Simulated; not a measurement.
# Step by step: formation energy of Y2CF2 (P-3m1) from the elements

Subject: the formation energy of Y2CF2 (P-3m1) from the elements. Reaction: C (graphite) + 2 Y (hcp) + F2 (gas) → Y2CF2 (P-3m1). The sign is products less reactants. The value is per atom of the solid.

Y2CF2 (P-3m1), 5 atoms in the cell; this is a structure built by hand that this text hasn't matched to a measured one. Conventional cell: a = b = 3.6406 Å, c = 6.3917 Å, α = β = 90.00°, γ = 120.00°.

The program with PAW potentials; structures come from PBE+D3(BJ) relaxations, nuclei static, no net charge. The program runs with its default PAW set. Other levels take these structures. The lattices are those relaxed with PBE+D3(BJ), so at other levels the solids can be strained, which adds to the spread. A D4 dispersion term was computed beside r2SCAN and is taken off here; PBEsol was run without one.

Total energies of the cells in eV, at zero smearing width. They compare only within one column; the weights balance every element.

| cell | atoms | weight | r2SCAN | PBEsol |
|---|---|---|---|---|
| Y2CF2 (P-3m1) | 5 | +4 | -9598.38447 | -9444.45377 |
| C (graphite) | 4 | −1 | -1006.66207 | -986.75221 |
| Y (hcp) | 2 | −4 | -7719.38529 | -7590.14541 |
| F2 (gas) | 2 | −4 | -1613.70518 | -1595.28167 |

r2SCAN: 4 × (-9598.38447) − (-1006.66207) − 4 × (-7719.38529) − 4 × (-1613.70518) = -54.514 eV; dividing by 20 atoms gives -2.73 eV/atom.

PBEsol: 4 × (-9444.45377) − (-986.75221) − 4 × (-7590.14541) − 4 × (-1595.28167) = -49.355 eV; dividing by 20 atoms gives -2.47 eV/atom.

What follows from the r2SCAN value: A formula unit of Y2CF2 has 5 atoms, so it forms with -2.7257 × 5 = -13.628 eV, or -1314.9 kJ/mol at 96.485 kJ/mol per eV.
